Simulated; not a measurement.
## Response to strain in ZnS

The parent structure is ZnS in the zinc blende structure (space group F-43m, No. 216).

```
ZnS
1.0
    0.00000     2.72172     2.72172
    2.72172     0.00000     2.72172
    2.72172     2.72172     0.00000
S Zn
1 1
Direct
  0.75000   0.75000   0.75000
  0.00000   0.00000   0.00000
```

Cartesian axes are those of the cell as printed.

Strains are applied to the cell and any free atomic positions relax; under biaxial strain the out-of-plane vector relaxes too; under stress the whole cell relaxes.

Levels (PAW): PBE (420 eV, no spin-orbit coupling); r2SCAN (500 eV, without spin-orbit coupling).

The base cell above is that of PBE; each level relaxes its own structures.

```tsv
case	shift of the gap caused by the change, PBE	shift of the gap caused by the change, r2SCAN
biaxial strain −1.25 %, plane normal [001], relaxed out of plane	+0.01 eV	+0.01 eV
isotropic strain +1.88 %	-0.24 eV	-0.25 eV
uniaxial strain ε_xx = −0.38 %	+0.01 eV	+0.01 eV
uniaxial strain ε_yy = +0.56 %	-0.03 eV	-0.03 eV
uniaxial stress, 1 GPa compression along z	-0.04 eV	-0.04 eV
```

The two levels differ by at most about 0.02 eV. They put the cases in the same order.

Beyond what the load breaks, stability against distortions was not tested.
